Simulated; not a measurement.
The parent structure is Cr in the bcc (W type) structure (space group Im-3m, No. 229; a = 2.8479 Å; non-magnetic).

The other end (x = 1) is Fe in the bcc (W type) structure (space group Im-3m, No. 229; ferromagnetic): 11.35 Å³/atom, gap zero.

Level of theory: PBE, PAW, cutoff 420 eV, no spin-orbit coupling.

Base values:

Magnetic state: non-magnetic
Shortest interatomic distance: 2.466 Å

It is then changed as follows: Fe replaces 50.0 % of the Cr, ordered in a cell of 4 atoms (starting symmetry Cmme) and fully relaxed.

Tabulated Pauling electronegativity and covalent radius: Cr 1.66, 1.39 Å; Fe 1.83, 1.32 Å.

Starting cell:

```yaml
crystal:
  lattice:
    - [-1.41996, 1.41996, -1.41996]
    - [1.41996, -1.41996, -1.41996]
    - [-5.67982, -5.67982, 0.00000]
  atoms:
    - { symbol: Fe, position: [0.00000, 0.00000, 0.00000] }
    - { symbol: Fe, position: [0.50000, 0.50000, 0.75000] }
    - { symbol: Cr, position: [0.00000, 0.00000, 0.50000] }
    - { symbol: Cr, position: [0.50000, 0.50000, 0.25000] }
```

What happens to the magnetic state, mixing energy and shortest interatomic distance?

The magnetic state goes from non-magnetic to weakly ferrimagnetic (the Fe moments are parallel, at 2.15 μB each, and Cr carries only 0.09 μB, opposed to Fe); the mixing energy comes out as +0.03 eV/atom (to 0.01 eV only: unlike meshes or grids); the shortest interatomic distance drops by 0.016 Å, from 2.466 Å to 2.450 Å.

Other magnetic orders, which the real material may have, were not ruled out. These are small ordered cells, not random alloys; other orderings at the same x differ. Whether these cells are dynamically stable was not tested. Seeded moments were not kept for the base. Spin-polarised in the final run: CrFe and Fe; the other runs are not. Real Cr is antiferromagnetic at low temperature and ambient pressure, an order that this cell doesn't hold.
